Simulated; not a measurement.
The starting structures come from a database of crystals and need not be the phases stable at ambient conditions.

Evanescent states of WO$_{3}$ (P-42_1m, not sure to be the ambient phase, 16 atoms a cell, 14.5 Å³ an atom, -11 GPa at this level) along the normal of (100)

Calculation: PBEsol (plane waves, PAW).

No gap correction and no spin-orbit coupling.

Energies count from the valence-band top; κ is the least over a 8×4 mesh across the current.

```csv
E (eV),κ (1/Å),where
0.03,0.098,off Γ
0.09,0.148,Γ
0.15,0.144,Γ
0.21,(withheld),Γ
0.27,(withheld),Γ
0.33,(withheld),Γ
0.39,(withheld),Γ
0.45,(withheld),Γ
0.51,(withheld),Γ
0.57,0.088,Γ
0.63,0.072,Γ
0.69,0.049,Γ
```

Problem. What belongs in the gaps?

Solution. 
- 0.21, κ (1/Å): 0.139
- 0.27, κ (1/Å): 0.134
- 0.33, κ (1/Å): 0.127
- 0.39, κ (1/Å): 0.120
- 0.45, κ (1/Å): 0.111
- 0.51, κ (1/Å): 0.100
